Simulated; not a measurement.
**Worked example: self-consistent single point of CaCl₂ (Pnnm, 6 atoms in the cell) in the unnamed code**

Method: HSE06, default PAW files made with PBE (plane waves; the unnamed code).

Input as run:

Unnamed-code input:
```yaml
# CaCl2
crystal:
  lattice:
    - [6.203436, 0.000000, 0.000000]
    - [0.000000, 6.355107, 0.000000]
    - [0.000000, 0.000000, 4.107333]
  atoms:
    - { symbol: Ca, position: [0.500000, 0.500000, 0.500000] }
    - { symbol: Ca, position: [0.000000, 0.000000, 0.000000] }
    - { symbol: Cl, position: [0.781890, 0.175340, 0.500000] }
    - { symbol: Cl, position: [0.218110, 0.824660, 0.500000] }
    - { symbol: Cl, position: [0.281890, 0.324660, 0.000000] }
    - { symbol: Cl, position: [0.718110, 0.675340, 0.000000] }
basis:
  ecutwfc: 420.0
kpoints:
  mp_grid: { grid: [4, 3, 5] }
hamiltonian:
  xc: hse06
  pseudopotentials: { kind: paw }
scf:
  occupations: { method: fixed }
output:
  forces: true
  eigenvalues: true
  stress: true
```

Output (repeated stretches shortened):

```
WARN output.stress: scf.convergence.dr2_threshold = 1e-7 eV (the SCF's general default) is looser than the 6e-10 eV advised for a printed stress (1e-10 eV for …
WARN output.stress: scf.exx.energy_threshold = 1e-6 eV is looser than the 6e-8 eV advised for a stress under a hybrid functional (1e-8 eV for each atom of the …
WARN dft: RAYON_NUM_THREADS=1 ignored (pool sized by the plan → 1); use --threads N
Pseudopotentials: kind: paw
Pseudopotential: Ca, paw, valence charge 10
Pseudopotential: Cl, paw, valence charge 7
davidson cushion auto → on  (no smearing: the cushion is to keep the highest requested band from converging to the state above it …
Crystal: 6 atoms, lattice volume = 161.925 Å³
Basis set: ecut = 420 eV, 3201 PW (Γ), exchange–correlation on 90×90×60 points (8 copies of the dense FFT grid, shifted against one another)
Bands: 30, of which v1, the nominal top of the filled ones, is band 24 counted from 1 (23 counted from 0)
Symmetry: 8 space group operations
Space group: Pnnm (ITA 58), of the structure as read, at distance tolerance 5.5e-5 Å
k-points: 18 of 60
PAW frozen core: Ca, regenerated for the run's functional, and the local potential with it
PAW frozen core: Cl, regenerated for the run's functional, and the local potential with it
Initial density: superposition of atomic densities (neutral atoms: chi_scale 0, normalization atom), corrected by the library's trained network
Initial wavefunctions: pseudopotential atomic-orbital guess
Eigensolver: davidson
Functional: x = pbe(κ = 0.804, μ = 0.2195149727645171), c = pbe(β = 0.06672455060314922), warm-up for x = pbe(κ = 0.804, μ = 0.2195149727645171) + 0.25 (exact − pbe) at short range (hse, ω = 0.20786987370883472 Å⁻¹), c = pbe(β = [...]
   [... inner SCF lines left out ...]
SCF 1 stopped early in 2 iterations: F = -7966.096843 eV  dr2 = 7.72e-5
Functional: x = pbe(κ = 0.804, μ = 0.2195149727645171) + 0.25 (exact − pbe) at short range (hse, ω = 0.20786987370883472 Å⁻¹), c = pbe(β = 0.06672455060314922); HSE06 as pw.x's `hse` composes it (authors' and Libxc's form: `xc: wpbeh`)
Exchange kernel: α = 0.2500, screened, ω = 0.2079 Å⁻¹, Wigner–Seitz truncation, v(0) = 1045.6246 eV·Å³, q-mesh 4×3×5, nearest image of the exchange supercell L = 19.07 Å, pair-density grid 30×30×24, without the augmentation charges, whose exchange [...]
SCF 2 stopped early in 6 iterations: F = -7970.897624 eV  dr2 = 5.19e-7
hybrid outer 1: dexx = +1.448e-2 eV, tail = 2.43e-5 eV
Exchange kernel: α = 0.2500, screened, ω = 0.2079 Å⁻¹, Wigner–Seitz truncation, v(0) = 1045.6246 eV·Å³, q-mesh 4×3×5, nearest image of the exchange supercell L = 19.07 Å, pair-density grid 30×30×24, without the augmentation charges, whose exchange [...]
SCF 3 converged in 5 iterations: F = -7970.897632 eV  dr2 = 1.81e-10
hybrid outer 2: dexx = +4.883e-7 eV, tail = 8.01e-9 eV, Δε = 7.80e-4 eV (about 1.65e-5 eV left of the loop's levels), ΔF = 2.33e-4 eV/Å (tail 6.26e-5)
the search or the solves at the SCF's close seem to have found levels that the self-consistency loop had missed (the run counts 2) …
hybrid SCF converged: 2 outer / 11 inner (+2 warm-up), last move |dexx| = 4.88e-7 eV, tail = 8.01e-9 eV
Stability not checked (fock_operator)
Free energy (F): -7970.897632 eV
Frozen-core exchange: fock
Harris-Foulkes:  -7970.897632 eV  (|F-HF|=1.40e-10)
Internal energy: -7970.897632 eV  (E = F + TS)
E sigma→0 (E₀):  -7970.897632 eV
Fermi energy:    1.091397 eV
--- Per-component energies (eV) ---
  E_band       = -499.637238
  E_kinetic    = 1205.002175
  E_local      = -2755.378646  (includes V_loc(G=0)·N_el)
  E_nonlocal   = 239.560519
  E_hartree    = 921.875318
  E_xc         = -566.050574
  E_vxc        = -664.069716  (∫ρ·V_xc dr)
  E_exx        = -119.231063  (= α·E_x^exact, valence–valence)
  E_paw        = -4380.351339  (= ΣΔE_a)
  E_vpaw       = -130.040263  (= ΣTr[D̂ρ^β])
  E_aug_tail   = 0.000347  (compensation charges beyond the density's cutoff)
  E_ewald      = -2515.575320
  E_core_change = -0.749051  (= ΣΔE_core)
  E_smearing   = -0.000000  (= −TS)
  E_closure    = -0.000000  (closes the sum)
  Σ components = -7970.897632   (vs F -7970.897632, Δ=9.09e-13)
--- Forces (eV/Å), atoms counted from 1 ---
  atom   1  Ca    -0.00000000     0.00000000     0.00000000
  atom   2  Ca     0.00000000    -0.00000000     0.00000000
  atom   3  Cl    -0.06833426     0.01786395     0.00000000
  atom   4  Cl     0.06833426    -0.01786395     0.00000000
  atom   5  Cl    -0.06833426    -0.01786395     0.00000000
  atom   6  Cl     0.06833426     0.01786395     0.00000000
  max |Σ_I F_I| component: 0.00e0 eV/Å
--- Stress (GPa, compression-positive) ---
        2.225466       0.000000       0.000000
        0.000000       2.272671       0.000000
        0.000000       0.000000       2.569660
  P = ⅓ Tr σ = 2.3559 GPa (23.559 kbar)
  The stress holds the Pulay correction. Without it, at fixed plane waves, as pw.x and ABINIT print it: P = 2.3543 GPa
--- Band table (eV; the first three rows and the last of 18) ---
  k-point 0: bands = ["-39.8079", "-39.8061", "-19.4538", "-19.4534", "-19.3772", "-19.3767", "-19.3611", "-19.3503", "-13.3026", "-12.8346", "-12.6600", "-12.6438", "-1.9134", "-0.8723", "-0.8703", "-0.4707", "-0.2257", "-0.1817", "-0.1711", [...]
  k-point 1: bands = ["-39.8064", "-39.8049", "-19.4365", "-19.4360", "-19.4073", "-19.3997", "-19.3758", "-19.3754", "-13.1718", "-12.7877", "-12.6934", "-12.6803", "-1.7018", "-0.8173", "-0.6817", "-0.6124", "-0.4824", "-0.4137", "-0.0435", [...]
  k-point 2: bands = ["-39.8038", "-39.8032", "-19.4799", "-19.4776", "-19.4070", "-19.4055", "-19.3758", "-19.3743", "-12.9111", "-12.7608", "-12.7465", "-12.7415", "-1.2368", "-0.8616", "-0.8284", "-0.6961", "-0.5750", "-0.4531", "-0.1594", [...]
  k-point 17: bands = ["-39.8035", "-39.8035", "-19.4824", "-19.4824", "-19.4027", "-19.4027", "-19.3753", "-19.3753", "-12.8302", "-12.8302", "-12.7486", "-12.7486", "-1.3991", "-1.3991", "-0.9854", "-0.9854", "-0.2608", "-0.2608", "-0.0185", [...]
```

The run converged, with 13 iterations in all over 3 SCF loops.

The starting cell comes from a database of computed structures (which also holds hypothetical and non-ambient phases and stackings), without a prior relaxation at this level. Its lattice was rescaled by a random factor within 2.5 % of one. The unnamed code's pressure includes its estimate of the finite-basis (Pulay) stress.

Cost on one core of a shared machine: roughly 90 s.
